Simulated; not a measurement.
Base system: Ti$_{3}$Al (space group P6_3/mmc, No. 194; a = 5.755 Å, c = 4.655 Å). Axes: x lies along a and z along c of the hexagonal cell.

Calculations: unnamed code, PBE, PAW, cutoff 420 eV, no spin-orbit coupling, earlier PAW set.

Strains are applied to the cell and any free atomic positions relax; under biaxial strain the out-of-plane vector relaxes too.

One change was made to it. Results:

```tsv
quantity	base	after
shortest interatomic distance	2.824 Å	2.818 Å
energy relative to the base (free energy F)	0 meV/atom	+0.5 meV/atom
pressure (mean of the normal stresses, compression positive)	0.0 GPa	0.0 GPa
```

Q: Which of these changes matches the shifts?
A) biaxial strain +1.27 %, plane normal [001], relaxed out of plane
B) tensor shear ε_xy = −0.72 %
C) uniaxial strain ε_zz = −1.49 %

A: B, tensor shear ε_xy = −0.72 %. For comparison, the energy relative to the base in the other runs: biaxial strain +1.27 %, plane normal [001], relaxed out of plane gives +3.8 meV/atom; uniaxial strain ε_zz = −1.49 % gives +2.7 meV/atom.

No phonon test of stability was made. All final runs are without spin polarisation.
